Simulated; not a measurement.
HfO2: response to strain

Take HfO2 in the fluorite structure (space group Fm-3m, No. 225) as the base.

```yaml
crystal:
  lattice:
    - [0.00000, 2.54878, 2.54878]
    - [2.54878, 0.00000, 2.54878]
    - [2.54878, 2.54878, 0.00000]
  atoms:
    - { symbol: Hf, position: [0.00000, 0.00000, 0.00000] }
    - { symbol: O, position: [0.25000, 0.25000, 0.25000] }
    - { symbol: O, position: [0.75000, 0.75000, 0.75000] }
```

Cartesian axes are those of the cell as printed.

Strains are applied to the cell and any free atomic positions relax.

Computed with an electronic-structure code, PBE, PAW, cutoff 420 eV, no SOC.

Notes on the quantities. energy relative to the base: free energy F.

```json
[
 {"uniaxial strain ε_zz (%)": "0", "energy relative to the base (meV/atom)": "0.0"},
 {"uniaxial strain ε_zz (%)": "0.5", "energy relative to the base (meV/atom)": "0.5"},
 {"uniaxial strain ε_zz (%)": "1", "energy relative to the base (meV/atom)": "?"},
 {"uniaxial strain ε_zz (%)": "1.5", "energy relative to the base (meV/atom)": "4.2"},
 {"uniaxial strain ε_zz (%)": "2", "energy relative to the base (meV/atom)": "7.3"},
 {"uniaxial strain ε_zz (%)": "2.5", "energy relative to the base (meV/atom)": "11.3"},
 {"uniaxial strain ε_zz (%)": "3", "energy relative to the base (meV/atom)": "16.2"}
]
```

Task: Fit ΔE = Aε² + Bε³ (ε in %) to the rows shown and predict the withheld row.

Result: Least squares on the printed values gives A = 1.89 and B = -0.032 meV/atom (largest residual 0.0 meV/atom); this predicts 1.9 meV/atom, and the run gives 1.8 meV/atom, in agreement.

Whether these cells are dynamically stable was not tested. This is not the structure that HfO2 has at room temperature and ambient pressure.
